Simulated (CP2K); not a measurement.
**Input and output of a self-consistent single point for SnTe (I4mm, 2 atoms in the cell) (CP2K)**

Level of theory: PBEsol, GPW, DZVP-MOLOPT-PBE-GTH basis, GTH-PBE potentials (POTENTIAL_UZH) (CP2K 2026.2).

This input was run:

```
&GLOBAL
  PROJECT snte
  RUN_TYPE ENERGY_FORCE
  PRINT_LEVEL LOW
&END GLOBAL
&FORCE_EVAL
  METHOD Quickstep
  STRESS_TENSOR ANALYTICAL
  &DFT
    BASIS_SET_FILE_NAME BASIS_MOLOPT_UZH
    POTENTIAL_FILE_NAME POTENTIAL_UZH
    &QS
      METHOD GPW
      EPS_DEFAULT 1E-10
    &END QS
    &MGRID
      CUTOFF 500
      REL_CUTOFF 60
      NGRIDS 5
    &END MGRID
    &SCF
      SCF_GUESS ATOMIC
      EPS_SCF 1E-7
      MAX_SCF 100
      ADDED_MOS 5
      &DIAGONALIZATION
        ALGORITHM STANDARD
      &END DIAGONALIZATION
      &MIXING
        METHOD BROYDEN_MIXING
        ALPHA 0.2
        NBUFFER 8
      &END MIXING
      &SMEAR ON
        METHOD FERMI_DIRAC
        ELECTRONIC_TEMPERATURE [K] 116.05
      &END SMEAR
    &END SCF
    &KPOINTS
      SCHEME MONKHORST-PACK 3 3 3
    &END KPOINTS
    &XC
      &XC_FUNCTIONAL
        &PBE
          PARAMETRIZATION PBESOL
        &END PBE
      &END XC_FUNCTIONAL
    &END XC
    &PRINT
      &MO
        EIGENVALUES T
        OCCUPATION_NUMBERS T
        NDIGITS 8
        FILENAME mo
        &EACH
          QS_SCF 0
        &END EACH
        ADD_LAST NUMERIC
      &END MO
      &MULLIKEN OFF
      &END MULLIKEN
    &END PRINT
  &END DFT
  &SUBSYS
    &CELL
      ABC 4.44657000 4.44657036 4.44656978
      ALPHA_BETA_GAMMA 60.00000175 59.99999836 60.00000271
      PERIODIC XYZ
    &END CELL
    &COORD
      SCALED
      Sn       0.00795100     0.00795100    -0.00795100
      Te       0.50000000     0.50000000     0.50000000
    &END COORD
    &KIND Sn
      BASIS_SET DZVP-MOLOPT-PBE-GTH-q14
      POTENTIAL GTH-PBE-q14
    &END KIND
    &KIND Te
      BASIS_SET DZVP-MOLOPT-PBE-GTH-q6
      POTENTIAL GTH-PBE-q6
    &END KIND
  &END SUBSYS
  &PRINT
    &FORCES ON
    &END FORCES
    &STRESS_TENSOR ON
    &END STRESS_TENSOR
  &END PRINT
&END FORCE_EVAL
```

The program printed (abridged):

```
 GLOBAL| Method name                                                        CP2K
 GLOBAL| Project name                                                       snte
 GLOBAL| Run type                                                   ENERGY_FORCE

 TOTAL NUMBERS AND MAXIMUM NUMBERS

  Total number of            - Atomic kinds:                                   2
                             - Atoms:                                          2
                             - Shell sets:                                     2
                             - Shells:                                        12
                             - Primitive Cartesian functions:                 10
                             - Cartesian basis functions:                     44
                             - Spherical basis functions:                     38

  Maximum angular momentum of- Orbital basis functions:                        3
                             - Local part of the GTH pseudopotential:          0
                             - Non-local part of the GTH pseudopotential:      4

 SCF PARAMETERS         Density guess:                                    ATOMIC
                        max_scf:                                             100
                        max_diis:                                              4
                        eps_scf:                                        1.00E-07
                        eps_diis:                                       1.00E-01
                        eps_eigval:                                     1.00E-05
                        level_shift [a.u.]:                             0.000000
                        added MOs                                         5    0
                        Mixing method:                            BROYDEN_MIXING
                                                charge density mixing in g-space
                        Smear method:                                FERMI_DIRAC
                        Electronic temperature [K]:                        116.0
                        Electronic temperature [a.u.]:                  3.68E-04
                        Accuracy threshold:                             1.00E-10
                        No outer SCF

 Extrapolation method: initial_guess

 Number of electrons:                                                         20
 Number of occupied orbitals:                                                 10
 Number of molecular orbitals:                                                15

 Number of orbital functions:                                                 38
 Number of independent orbital functions:                                     38

 SCF WAVEFUNCTION OPTIMIZATION

  Step     Update method      Time    Convergence         Total energy    Change
     1 NoMix/Diag. 0.20E+00      -     1.97420697       -75.6472755155 -7.56E+01
     2 Broy./Diag. 0.20E+00      -     0.02010179       -75.8714861421 -2.24E-01
     3 Broy./Diag. 0.20E+00      -     0.04316492       -75.7273922213  1.44E-01
     4 Broy./Diag. 0.20E+00      -     0.00317903       -75.6350227888  9.24E-02
     5 Broy./Diag. 0.20E+00      -     0.00126538       -75.6163390800  1.87E-02
     6 Broy./Diag. 0.20E+00      -     0.00041334       -75.6214660168 -5.13E-03
     7 Broy./Diag. 0.20E+00      -     0.00001678       -75.6247625836 -3.30E-03
     8 Broy./Diag. 0.20E+00      -     0.00002205       -75.6245465276  2.16E-04
     9 Broy./Diag. 0.20E+00      -     0.00000149       -75.6245088911  3.76E-05
    10 Broy./Diag. 0.20E+00      -     0.00000252       -75.6244997736  9.12E-06
    11 Broy./Diag. 0.20E+00      -     0.00000017       -75.6244982819  1.49E-06
    12 Broy./Diag. 0.20E+00      -     0.00000014       -75.6244979767  3.05E-07
    13 Broy./Diag. 0.20E+00      -     0.00000002       -75.6244979478  2.89E-08

  *** SCF run converged in    13 steps ***

  Electronic density on regular grids:        -19.9999999972        0.0000000028
  Core density on regular grids:               19.9999999971       -0.0000000029
  Total charge density on r-space grids:       -0.0000000001
  Total charge density g-space grids:          -0.0000000001

  Overlap energy of the core charge distribution:               0.00000000000137
  Self energy of the core charge distribution:               -125.01755324238016
  Core Hamiltonian energy:                                     35.39643918156408
  Hartree energy:                                              23.91613675473390
  Exchange-correlation energy:                                 -9.91952064167386
  Electronic entropic energy:                                  -0.00000000000000
  Fermi energy:                                                 0.22614536367579

  Total energy:                                               -75.62449794775469
  Total energy (extrapolated to T->0):                        -75.62449794775469

 ENERGY| Total FORCE_EVAL ( QS ) energy [hartree]            -75.624497967969972

 FORCES| Atomic forces [hartree/bohr]
 FORCES|   Atom     x               y               z               |f|
 FORCES|      1  8.92899381E-04  5.15760221E-04 -7.29108188E-04   1.26288426E-03
 FORCES|      2 -8.87694237E-04 -5.12755032E-04  7.24847687E-04   1.25551701E-03
 FORCES| Sum     5.20514411E-06  3.00518880E-06 -4.26050015E-06
 FORCES| Total atomic force                                       7.36726180E-06

 STRESS| Analytical stress tensor [bar]
 STRESS|                        x                   y                   z
 STRESS|      x        2.88687892109E+03   3.49482091075E+02  -4.95919388626E+02
 STRESS|      y        3.49482091075E+02   2.48484245763E+03  -2.86464979266E+02
 STRESS|      z       -4.95919388626E+02  -2.86464979266E+02   2.68860857392E+03
 STRESS| 1/3 Trace                                             2.68677665088E+03
```

The run converged in 13 iterations.

The starting cell has typed, rounded lattice constants, without a prior relaxation at this level. Its lattice was rescaled by up to half a per cent. The crystal is rock-salt SnTe with the Sn atom moved a little off its site on purpose, which lowers the symmetry to I4mm. The 3×3×3 k-mesh is coarse and misses the L point, where the band edges of SnTe lie, so the small forces and the stress may not be converged with the mesh. Values carry the incompleteness of an atom-centred basis. The potentials were made for another functional than the one used.
